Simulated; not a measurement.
The reference is AlN in the zinc blende structure (space group F-43m, No. 216; a = 4.403 Å). Axes: x, y, z lie along the cube axes.

All numbers come from PBE, PAW, 420 eV (no spin-orbit coupling).

For the base:

| Property | Value |
|---|---|
| Smallest direct gap | 3.98 eV |
| Band gap | 3.31 eV |
| Shortest interatomic distance | 190.7 pm |

It is then changed as follows: a free-standing slab of 2 layers (4 atoms, 2 a layer) is cut normal to [110], with 15 Å of vacuum and the in-plane cell held at bulk.

Problem. What does the calculation give for the gap character, smallest direct gap, band gap, shortest interatomic distance and excess energy per area of both faces after the change?

Solution. The gap character comes out as indirect, k = (0.182, 3/8, 0) in the run's primitive reciprocal basis → Γ; the smallest direct gap decreases by 0.785 eV, from 3.98 eV to 3.19 eV; the band gap drops by 0.456 eV, from 3.31 eV to 2.86 eV; the shortest interatomic distance falls by 13.13 pm (190.7 pm → 177.5 pm); the excess energy per area of both faces (slab less bulk energy over the cell's area: twice a surface energy) comes out as 3.53 J/m².

Slab and bulk use different k-meshes, which limits the precision of the excess energy. Stability against distortions was not tested. This is not the structure that AlN has at room temperature and ambient pressure. Labels are those of the standard path for the cell's own space group.
